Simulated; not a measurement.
Consider C (space group Fmmm, No. 69; a = 2.456 Å, b = 4.251 Å, c = 6.753 Å; layered, stacked along the Cartesian z axis). Axes: x, y, z lie along a, b, c of the conventional cell.

Level of theory: r2SCAN+rVV10, PAW, cutoff 500 eV, without spin-orbit coupling.

Strains are applied to the cell and any free atomic positions relax; under stress the whole cell relaxes.

One change was made to it. Results:

```csv
quantity,base,after
volume per atom,8.81 Å³,8.82 Å³
energy relative to the base (free energy F),0 meV/atom,0.0 meV/atom
band gap,zero,zero
```

What was done to the base?
A. uniaxial stress, 0.5 GPa tension along x
B. uniaxial strain ε_zz = −5.20 %
C. isotropic strain +0.46 %
D. isotropic strain +1.33 %

A, uniaxial stress, 0.5 GPa tension along x. For comparison, the energy relative to the base in the other runs: isotropic strain +0.46 % gives +1.5 meV/atom; isotropic strain +1.33 % gives +12 meV/atom; uniaxial strain ε_zz = −5.20 % gives +3.7 meV/atom.

The mesh was chosen for an insulator and is coarse for the gapless case. Beyond what the load breaks, stability against distortions was not tested. The base started in Cmme and relaxed to Fmmm at this level. This is not the structure that C has at room temperature and ambient pressure.
